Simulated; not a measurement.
This concerns the formation energy of SiO2 (Pbcn) from the elements. Reaction: Si (diamond) + O2 (gas) → SiO2 (Pbcn). Negative: the products are lower in energy. The value is per atom of the solid.

SiO2 (Pbcn), 12 atoms in the cell, k-point mesh 8×8×8 on the run's own vectors.
```cif
data_O8Si4
_chemical_formula_sum 'Si4 O8'
_space_group_name_H-M_alt 'P 1'
_space_group_IT_number 1
_cell_length_a 4.11406
_cell_length_b 4.52551
_cell_length_c 5.08087
_cell_angle_alpha 90.000
_cell_angle_beta 90.000
_cell_angle_gamma 90.000
loop_
_space_group_symop_operation_xyz
  'x, y, z'
loop_
_atom_site_label
_atom_site_type_symbol
_atom_site_fract_x
_atom_site_fract_y
_atom_site_fract_z
_atom_site_occupancy
Si1 Si 0.50000 0.25000 0.65190 1
Si2 Si 0.50000 0.75000 0.34810 1
Si3 Si 0.00000 0.75000 0.84810 1
Si4 Si 0.00000 0.25000 0.15190 1
O1 O 0.73092 0.42011 0.38239 1
O2 O 0.26908 0.57989 0.61761 1
O3 O 0.76908 0.92011 0.11761 1
O4 O 0.23092 0.07989 0.88239 1
O5 O 0.23092 0.57989 0.11761 1
O6 O 0.76908 0.42011 0.88239 1
O7 O 0.26908 0.07989 0.38239 1
O8 O 0.73092 0.92011 0.61761 1
```

Si (diamond, Fd-3m), 2 atoms in the cell, k-point mesh 10×10×10 on the run's own vectors. Conventional cell: a = b = c = 5.470 Å, α = β = γ = 90.00°.

An isolated O2 molecule (triplet) in a box of 11 × 11 × 13 Å.

Plane-wave PAW calculations with the program, its PAW set soft_1, cutoff 420 eV. The structures are at rest with PBE; other levels are single points on them. HSE06 runs on coarser k-point meshes, mended by the PBE difference between the two meshes. Neutral cells; Fermi-Dirac smearing of at most 0.05 eV in the solids, energies taken to zero width. The lattices are those relaxed with PBE, so at other levels the solids can be strained, which adds to the spread. A dispersion term (D3(BJ), or D4 for r2SCAN) was computed beside these levels and is taken off wherever the name lacks it. Space groups of crystals are read within 0.01 Å. Static lattices, no vibrational contributions. The structures are the rest points that the relaxations reached, not proven lowest.

Give the value at the level PBE.

-2.53 eV/atom, for Si (diamond) + O2 (gas) → SiO2 (Pbcn).

List the value at the remaining levels and say how far they part.


```csv
Functional,value (eV/atom),less PBE
HSE06,-2.69,-0.16
```

The levels shown span 0.16 eV/atom, from HSE06 (-2.69) to PBE (-2.53).
